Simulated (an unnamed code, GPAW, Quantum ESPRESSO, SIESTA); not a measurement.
**One structure in several programs: Rb (Im-3m, 1 atom in the cell)**

Relaxation of cell and atoms.

```xyz
1
Lattice="-2.7826 2.7826 2.7826 2.7826 -2.7826 2.7826 2.7826 2.7826 -2.7826" Properties=species:S:1:pos:R:3 pbc="T T T"
Rb     0.0000     0.0000     0.0000
```

Shared settings, as the unnamed code writes them: kpoints.mp_grid.grid = 11 11 11; scf.occupations.method = gaussian; scf.occupations.width = 0.02 Ry. Potentials and cutoffs stand in the table.

| code | model | final volume (Å³/atom) | cutoff |
|---|---|---|---|
| GPAW | PBE, GPAW PAW datasets PBE (gpaw-data 1.0.1) | 90.67 | 600 eV |
| SIESTA | GGA PBE, numerical atomic orbitals DZP, PseudoDojo PBE standard norm-conserving potentials (rewritten from UPF to PSML) | 93.81 | grid 350 Ry |
| unnamed code | PBE, default PAW files | 90.95 | 30.9 Ry |
| Quantum ESPRESSO | PBE, PSlibrary PAW (PBE) pseudopotentials | 90.40 | 40 Ry |

The spread over the programs that give each value: final volume within 3.41 Å³/atom. Rubidium is very soft, and the relaxations stopped at residual pressures of 0.006 to 0.027 GPa. That alone can shift the volume by about as much as GPAW, the unnamed code and Quantum ESPRESSO differ, so the order of these three means nothing.

SIESTA uses small atom-centred bases, whose incompleteness enters pressures, forces and empty levels differently from a plane-wave cutoff. The programs treat the finite-basis stress differently while the cell relaxes: the unnamed code adds an estimate of it.

The starting cell has typed, rounded lattice constants, without a prior relaxation at this level. Its lattice was rescaled by a random factor within 2.5 % of one.

Keys are those of the unnamed code.
